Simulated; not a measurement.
The reference is BAs in the zinc blende structure (space group F-43m, No. 216; a = 4.7679 Å). Axes: x, y, z lie along the cube axes.

Calculations: PBEsol (PAW; 420 eV plane waves; spin-orbit coupling left out).

For the base:

| Property | Result |
|---|---|
| Shortest interatomic distance | 2.065 Å |
| Valence-band top at Γ | 0.00, 0.00, 0.00 eV |

Perturbation: the cell is compressed by 2.50 % along z with no lateral relaxation, atoms relaxed at fixed cell.

Problem. Predict the new shortest interatomic distance.

Solution. The shortest interatomic distance decreases by 0.0171 Å to 2.047 Å.

Problem. What does the calculation give for the stress after the change?

Solution. The stress (xx, yy, zz, yz, xz, xy; compression positive) amounts to (2.03, 2.03, 7.14, 0.00, 0.00, 0.00) GPa.

Problem. What happens to the energy relative to the base?

Solution. The energy increases by 7.5 meV/atom.

Problem. Predict the new valence-band top at Γ.

Solution. The valence-band top at Γ (three highest levels, from the VBM) goes from 0.00, 0.00, 0.00 eV to 0.00, -0.24, -0.24 eV.

The levels and masses belong to the bands next to the band gap. The cells carry an imposed strain or load. No phonon test of stability was made.
